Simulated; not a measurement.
**Defect calculation: V_Ta+Cu_Ta in epsilon TaN**

Method: PBE, PAW (plane waves to 420 eV). Set-up: 72-site cell (2×2×3), only three Ta(1) sites long along c, so that the one Ta left in the defect's column neighbours both the Cu atom and a periodic image of the emptied site, and the distances along c aren't those of an isolated defect; 4×4×4 Γ-centred k-points; start: the Ta(1) site; Ta(1) 2.92 Å away, along c; no spin–orbit coupling; no Hubbard U; energies good to tenths of an eV; the relaxation kept the symmetry of the starting site; relaxed from one start, so a lower configuration may exist; flagged in the runs: a host that isn't quite at rest in this cell.

Neighbours after relaxation, in Å: of the emptied site: N 2.11, N 2.11, N 2.11, Ta 2.86; of the Cu atom: N 2.08, N 2.08, N 2.08, Ta 2.70.

The name describes the start; the neighbours show where the atoms ended.

```json
[
 {"charge": "0", "moment (μB)": "not spin-polarised", "point group": "C3v", "largest move off a lattice site (Å)": "0.28"}
]
```

Point groups are those of the whole cell at tolerances of 0.03 and 0.1 Å ("near" where only the looser one holds); none is given for unsettled states.

Flagged in the runs: a host that isn't quite at rest in this cell.

All states together cost about 50 core-minutes (a rough figure).
